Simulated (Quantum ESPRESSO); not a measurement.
**A series of runs on Be (P6_3/mmc, 2 atoms in the cell)**

```xyz
2
Lattice="2.2648 0.0000 0.0000 -1.1324 1.9614 0.0000 0.0000 0.0000 3.5741" Properties=species:S:1:pos:R:3 pbc="T T T"
Be     0.0000     1.3076     2.6806
Be     1.1324     0.6538     0.8935
```

Base run A: PBE, PseudoDojo standard norm-conserving (PBE) pseudopotentials (Quantum ESPRESSO), self-consistent single point.

Its settings: ecutwfc = 90 Ry; occupations = smearing; smearing = fd; degauss = 0.0073499 Ry; potentials = {Be: Be.upf}; K_POINTS = automatic 17 17 9 0 0 0; conv_thr = 1e-08 Ry; mixing_beta = 0.7.

The starting cell comes from a database of computed structures (which also holds hypothetical and non-ambient phases and stackings), without a prior relaxation at this level.

ΔF is the free energy per atom less that of run A. 

Run A gave: pressure (GPa) 0.44; TS (meV/atom) 3.1; k-points 165.

Runs:
- B: degauss, K_POINTS = 0.002205 Ry, automatic 16 16 9 0 0 0
- C: degauss, K_POINTS = 0.0073499 Ry, automatic 16 16 9 0 0 0
- D: degauss, K_POINTS = 0.02205 Ry, automatic 16 16 9 0 0 0
- E: degauss, K_POINTS = 0.002205 Ry, automatic 17 17 9 0 0 0
- F: degauss, K_POINTS = 0.02205 Ry, automatic 17 17 9 0 0 0
- G: degauss, K_POINTS = 0.002205 Ry, automatic 18 18 10 0 0 0
- H: degauss, K_POINTS = 0.0073499 Ry, automatic 18 18 10 0 0 0
- I: degauss, K_POINTS = 0.02205 Ry, automatic 18 18 10 0 0 0

Task: What does run B change against A?

Result: The free energy goes down by 3.2 meV/atom and the pressure moves little (0.44 to 0.39 GPa).

Task: What does run C change against A?

Result: The free energy falls by 4.0 meV/atom and the pressure hardly changes (0.44 to 0.39 GPa).

Task: What does run H change against A?

Result: The free energy hardly moves (within 1 meV/atom) and the pressure stays near 0.39 GPa while the zz stress (positive for compression) goes from -0.86 to 0.48 GPa.

```tsv
run	ΔF (meV/atom)	pressure (GPa)	TS (meV/atom)	k-points
A	0.00	0.44	3.1	165
B	-3.2	0.39	0.3	150
C	-4.0	0.39	1.6	150
D	-12.8	0.59	24.9	150
E	1.33	0.43	0.2	165
F	-11.7	0.63	27.6	165
G	0.69	0.36	0.3	222
H	-0.75	0.39	3.0	222
I	-12.0	0.61	27.1	222
```
